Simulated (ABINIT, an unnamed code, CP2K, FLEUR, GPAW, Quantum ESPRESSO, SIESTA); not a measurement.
Code comparison for Y (P1, 4 atoms in the cell)

Self-consistent single point.

```xyz
4
Lattice="3.6212 0.0000 0.0000 -1.8106 3.1361 0.0000 0.0000 0.0000 11.6513" Properties=species:S:1:pos:R:3 pbc="T T T"
Y      0.0347    -0.0446     0.0805
Y      0.0412     0.0321     5.8393
Y      0.0144     2.0402     2.7537
Y      1.7203     1.1084     8.8034
```

All programs got the same cell, k-point mesh and kind of occupations (in the unnamed code's words: kpoints.mp_grid.grid = 6 6 2; scf.occupations.method = fermi_dirac; scf.occupations.width = 0.1 eV); potentials, basis and cutoffs are each program's usual ones.

```csv
code,model,pressure (GPa),largest force (eV/Å),k-points,cutoff
ABINIT,"PBE, norm-conserving pseudopotentials (PseudoDojo nc-sr-05 PBE standard)",-0.39,0.748,40,980 eV
FLEUR,"PBE, all-electron FLAPW (FLEUR), scalar-relativistic valence",–,0.750,40,Kmax 3.8 1/bohr
unnamed code,"PBE, PAW files",-0.39,0.746,40,default
SIESTA,"GGA PBE, numerical atomic orbitals DZP, PseudoDojo PBE standard norm-conserving potentials (rewritten from UPF to PSML)",-0.50,0.776,46,grid 350 Ry
CP2K,"PBE, GPW, DZVP-MOLOPT-SR-GTH basis, GTH-PBE potentials (GTH_POTENTIALS)",-0.23,0.774,40,grid 500 Ry
GPAW,"PBE, GPAW PAW datasets PBE (gpaw-data 1.0.1)",-0.42,0.744,40,600 eV
Quantum ESPRESSO,"PBE, PseudoDojo standard norm-conserving (PBE) pseudopotentials",-0.37,0.748,40,75 Ry
```

Size of the force on each atom (eV/Å): Sizes of forces hide their directions.

| code | Y1 | Y2 | Y3 | Y4 |
|---|---|---|---|---|
| ABINIT | 0.524 | 0.133 | 0.748 | 0.177 |
| FLEUR | 0.525 | 0.133 | 0.750 | 0.178 |
| unnamed code | 0.523 | 0.133 | 0.746 | 0.178 |
| SIESTA | 0.541 | 0.133 | 0.776 | 0.192 |
| CP2K | 0.545 | 0.141 | 0.774 | 0.174 |
| GPAW | 0.521 | 0.133 | 0.744 | 0.177 |
| Quantum ESPRESSO | 0.524 | 0.133 | 0.748 | 0.177 |

A dash marks a value that a program does not give, or that is left out as unsure.

The spread over the programs that give each value: pressure within 0.27 GPa; largest force within 0.032 eV/Å.

The starting cell was generated: these elements placed on a structure prototype, without a prior relaxation; it need not be a known phase or ordering of this composition. Its atoms were displaced at random from the sites of space group no. 194.

Task: Why do the programs differ, and what cannot be compared?

Result: Differences of this kind can come from the potentials, where these differ, and from what each basis and cutoff leave unconverged. The zero of total energies and Fermi levels follows the potentials and each program's conventions, so they are not compared here. SIESTA and CP2K use small atom-centred bases, whose incompleteness enters pressures, forces and empty levels differently from a plane-wave cutoff. FLEUR treats all electrons, but the usual bases taken here (sphere radii, linearisation, local orbitals, empty states) were not tested for convergence, so the values are no reference for the others. The unnamed code's pressure is given at a fixed set of plane waves, as the other plane-wave codes print theirs. The programs reduce the same mesh by symmetry to different extents, which changes the work and not the result.

Left out of this page: Elk (stopped by limits of time or memory).

The unnamed code is a first-principles code.

Keys are those of the unnamed code.
